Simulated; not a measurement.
The reference is CdTe in the zinc blende structure (space group F-43m, No. 216; a = 6.618 Å). Axes: x, y, z lie along the cube axes.

Structures relaxed with PBE, scalar-relativistic without spin-orbit coupling.

Base:

Simulated powder pattern, Cu Kα1, λ = 1.54056 Å (kinematic, ideal powder, no thermal factors, no anomalous dispersion; the 14 strongest lines at most, above 2 %, up to 2θ = 90°):

```tsv
2θ (°)	I/Imax (%)	hkl
23.26	100	(111)
38.44	80	(220)
45.41	49	(311)
55.49	13	(400)
60.97	20	(331)
69.53	27	(422)
74.43	15	(333)
82.36	8.4	(440)
87.04	15	(531)
```

Modification: biaxial strain −0.42 %, plane normal [111], relaxed out of plane (Cartesian); in-plane vectors clamped, the third vector and the atoms free.

After the change:

Simulated powder pattern, Cu Kα1, λ = 1.54056 Å (kinematic, ideal powder, no thermal factors, no anomalous dispersion; the 14 strongest lines at most, above 2 %, up to 2θ = 90°):

| 2θ (°) | d (Å) | I/Imax (%) | hkl |
|---|---|---|---|
| 23.18 | 3.833 | 33 | (1 -1 1) |
| 23.34 | 3.808 | 100 | (111) |
| 38.41 | 2.342 | 53 | (202) |
| 38.61 | 2.330 | 53 | (220) |
| 45.35 | 1.998 | 17 | (3 -1 1) |
| 45.52 | 1.991 | 32 | (311) |
| 45.61 | 1.987 | 16 | (131) |
| 55.60 | 1.652 | 18 | (400) |
| 61.25 | 1.512 | 13 | (331) |
| 69.34 | 1.354 | 9.0 | (4 -2 2) |
| 69.73 | 1.347 | 18 | (422) |
| 69.86 | 1.345 | 8.8 | (242) |
| 74.59 | 1.271 | 7.5 | (511) |
| 74.72 | 1.269 | 7.1 | (333) |

The indices refer to the base's conventional cell; one index is shown for lines that coincide. The space group is now R3m (No. 160).

Stability against distortions was not tested.
